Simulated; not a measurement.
**Pressure series in KCl**

Consider KCl in the rock salt structure (space group Fm-3m, No. 225; a = 6.3814 Å).

Cell and atoms are relaxed at each pressure.

All numbers come from PBE (PAW, no spin-orbit coupling).

Notes on the quantities. enthalpy: H = E + PV relative to the base's energy.

```tsv
case	width of the top valence band	volume per atom	enthalpy
base	0.45 eV	32.48 Å³	–
pressure −2 GPa	0.31 eV	39.47 Å³	-0.44 eV/atom
pressure −1 GPa	0.39 eV	34.94 Å³	-0.21 eV/atom
pressure 0.3 GPa	0.46 eV	31.91 Å³	+0.06 eV/atom
pressure 0.7 GPa	0.47 eV	31.23 Å³	+0.14 eV/atom
pressure 1.5 GPa	(withheld)	30.09 Å³	+0.29 eV/atom
pressure 3 GPa	0.52 eV	28.42 Å³	+0.57 eV/atom
pressure 5 GPa	0.55 eV	26.78 Å³	+0.91 eV/atom
pressure 7.5 GPa	0.57 eV	25.27 Å³	+1.32 eV/atom
pressure 10 GPa	0.61 eV	(withheld)	+1.70 eV/atom
```

Task: Complete the table.

Result: 
- pressure 1.5 GPa, width of the top valence band: 0.49 eV
- pressure 10 GPa, volume per atom: 24.10 Å³

The levels and masses belong to the bands next to the band gap. Load acts through the strain it causes; cell and atoms are relaxed under it. No phonon test of stability was made. No other phases were tried under pressure.
